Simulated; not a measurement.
A structure of (Ga,Y)N alloy cell Ga15YN16 (wurtzite start) off equilibrium:

```xyz
32
Lattice="6.5063 0.0000 0.0000 -3.2532 5.6346 0.0000 0.0000 0.0000 10.5205" Properties=species:S:1:pos:R:3 pbc="T T T"
Ga     0.0175     1.8681    -0.0104
Ga    -0.0224     1.8912     5.2335
Ga    -1.6266     4.7157    -0.0104
Ga    -1.6266     4.6696     5.2335
Ga     3.2356     1.8681    -0.0104
Ga     3.2756     1.8912     5.2335
Ga     1.6266     4.6955     0.0167
Y      1.6266     4.6955     5.2843
Ga     1.6266     0.9391     2.6270
Ga     1.6266     0.9391     7.8586
Ga    -0.0323     3.7377     2.5585
Ga    -0.0195     3.7451     7.9737
Ga     4.8797     0.9764     2.5585
Ga     4.8797     0.9616     7.9737
Ga     3.2855     3.7378     2.5585
Ga     3.2727     3.7451     7.9737
N      0.0221     1.8655     1.9403
N     -0.0121     1.8852     7.2499
N     -1.6266     4.7210     1.9403
N     -1.6266     4.6816     7.2499
N      3.2311     1.8655     1.9403
N      3.2652     1.8852     7.2499
N      1.6266     4.6955     2.0029
N      1.6266     4.6955     7.5201
N      1.6266     0.9391     4.6295
N      1.6266     0.9391     9.8323
N     -0.1241     3.6847     4.5015
N     -0.0101     3.7506     9.9264
N      4.8797     1.0824     4.5015
N      4.8797     0.9508     9.9264
N      3.3773     3.6847     4.5015
N      3.2633     3.7506     9.9264
```

Calculation: PBE (plane waves to 420 eV, PAW). Spin–orbit coupling is left out. Its k-point mesh 4×4×2, Fermi–Dirac width 0.01 eV.

What forces act on the atoms (eV/Å, in the order given), and what is the pressure?


```tsv
atom	Fx	Fy	Fz
Ga1	-0.064	0.037	0.026
Ga2	-0.113	0.065	-0.016
Ga3	0.000	-0.074	0.026
Ga4	0.000	-0.131	-0.016
Ga5	0.064	0.037	0.026
Ga6	0.113	0.065	-0.016
Ga7	0.000	0.000	-0.216
Y8	0.000	0.000	0.128
Ga9	0.000	0.000	0.009
Ga10	0.000	0.000	-0.039
Ga11	0.021	0.012	0.107
Ga12	0.103	0.060	-0.190
Ga13	0.000	-0.024	0.107
Ga14	0.000	-0.119	-0.190
Ga15	-0.021	0.012	0.107
Ga16	-0.103	0.060	-0.190
N17	-0.027	0.015	0.145
N18	0.045	-0.026	-0.128
N19	0.000	-0.031	0.145
N20	0.000	0.052	-0.128
N21	0.027	0.015	0.145
N22	-0.045	-0.026	-0.128
N23	0.000	0.000	-0.010
N24	0.000	0.000	-0.382
N25	0.000	0.000	-0.092
N26	0.000	0.000	0.067
N27	0.049	0.028	0.179
N28	-0.051	-0.029	0.056
N29	0.000	-0.056	0.179
N30	0.000	0.059	0.056
N31	-0.049	0.028	0.179
N32	0.051	-0.029	0.056
```

Pressure: 1.13 GPa.
